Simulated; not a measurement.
BeSnN2 (model structure, from the beta NaFeO2 type, Pna2₁, No. 33) was calculated with G0W0@PBEsol (hard PAW, contour deformation).

The cell is the one relaxed with PBEsol. Conventional cell: a = 5.4804 Å, b = 6.2325 Å, c = 5.0929 Å, α = 90.00°, β = 90.00°, γ = 90.00°.

The quasiparticle gap at Γ at a fixed k mesh 2×2×2:

```json
[
 {"response cutoff": "140 eV, 1202 empty bands", "value (eV)": "2.264"},
 {"response cutoff": "175 eV, 1680 empty bands", "value (eV)": "2.290"},
 {"response cutoff": "210 eV, 2208 empty bands", "value (eV)": "2.304"},
 {"response cutoff": "280 eV, 3400 empty bands", "value (eV)": "2.320"}
]
```

Problem. Taking the value to converge with the response cutoff E as E^(−3/2), extrapolate from the last two rows.

Solution. With y = y∞ + c/w and weights w = 3043 and 4685 for the last two rows, y∞ = (w2 y2 − w1 y1)/(w2 − w1) = (4685 × 2.320 − 3043 × 2.304)/1642 = 2.350 eV, which lies 0.030 beyond the last row. Successive pairs of rows give 2.355, 2.349, 2.350. The limit also hangs on the law assumed, so its last digits aren't firm.

The other settings are not extrapolated, so this is the limit in one setting alone.

Spin–orbit coupling is not included.

Note: filled d or f shells below the valence bands can shift G0W0 gaps through exchange with them, which wasn't tested here.

A model structure was made by putting elements into a prototype or built by hand; it is no filed structure, need not be a known phase, and can be a saddle point held by its symmetry.
